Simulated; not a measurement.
zinc-blende GaSb: the defect Mg on the Ga site (Mg_Ga)

Method: PBE, PAW (plane waves to 420 eV). Cell and caveats: 64-site cell; 2×2×2 shifted k-points; start: the Ga site; no spin–orbit coupling; the functional closes the host's gap; not converged in cell size.

Neighbours after relaxation, in Å: of the Mg atom: Sb 2.77, Sb 2.77, Sb 2.77, Sb 2.77.

Formation energies E_f are those of the neutral cell. Chemical conditions: Ga-rich (Δμ(Ga) = 0.00 eV, Δμ(Mg) = -0.42 eV, bounded by Mg3Sb2 (P-3m1); only phases computed here count, gases as isolated molecules at 0 K); Sb-rich (Δμ(Ga) = -0.32 eV, Δμ(Mg) = -0.63 eV, bounded by Mg3Sb2 (P-3m1); only phases computed here count, gases as isolated molecules at 0 K). Reference phases: Ga: alpha gallium, Mg: hcp Mg.

```tsv
charge	moment (μB)	largest move off a lattice site (Å)	E_f, Ga-rich (eV)	E_f, Sb-rich (eV)
0†	quenched	0.08	0.70	0.59
```

† Not settled in this cell, so no level is given: charge 0: a level filled in part. Mg_Ga is a shallow acceptor, whose hole belongs at the valence-band top at Γ. The shifted mesh misses Γ and puts the hole in deeper states, and E_f isn't corrected for this band filling, so both values are too high by roughly 0.2 eV.

Starting moments that weren't kept: charge 0 began with 1 μB and ended with 0.0.
